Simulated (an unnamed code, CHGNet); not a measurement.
For MgSe (P6₃mc, No. 186, 4 atoms in the cell; start mp-1018040; another space group than a measured phase of this formula), the machine-learned potential CHGNet 0.3.0 (trained on PBE and PBE+U data) gives:

```
Quantity             Result
------------------  -------
lattice constant a  4.237 Å
c axis length       7.009 Å
```

Problem. What does r²SCAN+rVV10 (unnamed code, plane waves, PAW) give for the same quantities?

Solution. 
- lattice constant a: 4.209 Å (drops by 0.7 %)
- lattice parameter c: 6.791 Å (decreases by 3.1 %)

Changes are worked out from the printed values.

Unless a cell is named, each level is at its own relaxed cell (CHGNet 0.3.0 27.24, r²SCAN+rVV10 26.04 Å³/atom).

Caveats: the relaxation could not lower the start's symmetry, so the cell can be a saddle point above a distorted one (CHGNet 0.3.0). The unnamed code's density-functional and Hartree–Fock values are scalar-relativistic unless marked +SOC, with PAW data made under PBE.

A start named mp-… is a Materials Project structure, which need not be a measured phase.
